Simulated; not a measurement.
For CdI₂ (P3m1, No. 156; start mp-570437; another space group than a measured phase of this formula), LDA (PAW) gives:

```
Quantity                Value
-------------------  --------
lattice constant a    4.164 Å
lattice parameter c  19.971 Å
```

Question: What does PBE (plane waves, PAW) give for the same quantities?

Answer: 
- lattice constant a: 4.330 Å (goes up by 4.0 %)
- lattice parameter c: 23.223 Å (goes up by 16 %)

CdI₂ is made of layers held together by van der Waals forces and stacked along c. Both runs are without a dispersion correction, and plain PBE hardly binds such layers, so its c is too long.

Changes are worked out from the printed values.

Unless a cell is named, each level is at its own relaxed cell (LDA 33.32, PBE 41.89 Å³/atom).

Caveats: the relaxation could not lower the start's symmetry, so the cell can be a saddle point above a distorted one (LDA, PBE). The program's density-functional and Hartree–Fock values are scalar-relativistic unless marked +SOC, with PAW data made under PBE.

A start named mp-… is a Materials Project structure, which can be a computed phase never made.
